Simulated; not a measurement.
Terminations of the (111) surface of fcc Pt, measured from the surface 'clean 1x1'. Atoms come from or go to: Al: fcc Al, Fe: bcc Fe, ferromagnetic, Ge: germanium, Mg: hcp Mg, Mn: fcc-type Mn, layered antiferromagnet, Mo: bcc Mo, Pt: fcc Pt, Sn: beta tin, Ti: hcp Ti, Zn: hcp Zn, Zr: hcp Zr. ΔE is the energy of forming the row's surface from that one (negative: more stable at these reservoirs); the vacuum level's shift is aligned on the shared bottom. No zero-point or thermal terms. These are constructed structures in small cells; real faces may alloy, dewet or reconstruct in larger ones, and not all known structures of the face are among them. Slabs of six planes, about 11 Å thick before any layer is added on top, Fermi-Dirac smearing of 0.1 eV. Bottom of the slabs: a bare face, its two planes held. Relaxed from the named starts with such symmetry as they have, on meshes of like density; energies extrapolated to zero smearing; no spin-orbit coupling, no U. Spin-polarised runs, if any, are marked in brackets, and their order is one that fits the cell; the others ran without spin. A dash marks a value that is undefined for that row (no clear gap, or no work function of a gapped slab) or was not read reliably on its mesh.

All values below come from PBE (plane waves to 420 eV, PAW).

```tsv
surface	atoms added per 1x1	ΔE per 1x1 (eV)	shift of the vacuum level (eV)	work function (eV)
a layer of Zn in place of the second plane	-1 Pt, +1 Zn	-1.25	-0.53	5.15
a layer of Ge in place of the second plane	+1 Ge, -1 Pt	-0.31	-0.53	5.18
a pseudomorphic layer of Al in the other hollow	+1 Al	?	-1.13	4.55
a pseudomorphic layer of Mg in the other hollow	+1 Mg	?	-1.52	4.15
a layer of Fe in place of the third plane [spin, 3.6 μB a cell]	+1 Fe, -1 Pt	-0.48	0.04	5.76
a pseudomorphic layer of Zr in the other hollow	+1 Zr	?	-1.05	4.62
a pseudomorphic layer of Mg in the host's stacking	+1 Mg	-0.75	-1.53	4.14
a pseudomorphic layer of Mo in the host's stacking	+1 Mo	0.32	-0.54	5.15
a pseudomorphic layer of Ti in the other hollow	+1 Ti	-0.46	-1.30	4.38
a layer of Mn in place of the second plane [spin, 4.2 μB a cell]	+1 Mn, -1 Pt	?	-0.70	5.00
a layer of Sn in place of the third plane	-1 Pt, +1 Sn	0.63	0.07	5.80
a layer of Zr in place of the third plane	-1 Pt, +1 Zr	-1.25	0.25	5.95
```

### Question
What belongs in the gaps?

### Answer

- a pseudomorphic layer of Al in the other hollow, ΔE per 1x1 (eV): -1.00
- a pseudomorphic layer of Mg in the other hollow, ΔE per 1x1 (eV): -0.76
- a pseudomorphic layer of Zr in the other hollow, ΔE per 1x1 (eV): -0.11
- a layer of Mn in place of the second plane [spin, 4.2 μB a cell], ΔE per 1x1 (eV): -0.78
